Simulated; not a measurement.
Given:

End structure of Cl on the 1x1 (001) (indexed on the two-atom tetragonal cell) surface of TiAl (cut with top plane Al), one in a 2x2 cell, started at the site 'top Al':

```xyz
21
Lattice="5.6510 0.0000 0.0000 0.0000 5.6510 0.0000 0.0000 0.0000 27.5000" Properties=species:S:1:pos:R:3 pbc="T T T"
Al     0.0000     0.0000     9.7846
Al     0.0000     2.8255     9.7846
Al     2.8255     0.0000     9.7846
Al     2.8255     2.8255     9.7846
Ti     1.4127     1.4127    11.6905
Ti     1.4127     4.2382    11.6905
Ti     4.2382     1.4127    11.6905
Ti     4.2382     4.2382    11.6905
Al     0.0000     0.0000    13.7540
Al     0.0000     2.8255    13.7556
Al     2.8255     0.0000    13.7556
Al     2.8255     2.8255    13.7563
Ti     1.3996     1.3996    15.8353
Ti     1.3996     4.2514    15.8353
Ti     4.2514     1.3996    15.8353
Ti     4.2514     4.2514    15.8353
Al     0.0000     0.0000    17.8148
Al     0.0000     2.8255    17.6473
Al     2.8255     0.0000    17.6473
Al     2.8255     2.8255    17.6725
Cl     0.0000     0.0000    20.0095
```

Model: 21-atom slab, 7.9 Å thick at the start under the adsorbate (thin: gaps and levels are the slab's own), 5x5x1 mesh, Fermi-Dirac 0.1 eV, dipole correction, 8 atoms held, the rest relaxed; symmetry of the start imposed; no spin, no spin-orbit, no U, no dispersion correction. At the end it is bonded to Al. In PBE this state lies 0.06 eV over the lowest of the starts that converged ('bridge Al-Al (span 2.8 Å)').

A negative adsorption energy means that the adsorbate is more stable on the surface than in its reference.

**Question.** What is the computed work function of the top face (PBE run with an electronic-structure code)?

**Answer.** 5.10 eV

**Question.** Give the change of the step from the bottom to the top vacuum level, against the clean slab at the level PBE.

**Answer.** 1.01 eV

**Question.** What adsorption energy against ½ Cl2(g) does PBE give?

**Answer.** -2.50 eV

**Question.** Estimate the change of the work function that PBE returns for this input.

**Answer.** 0.97 eV
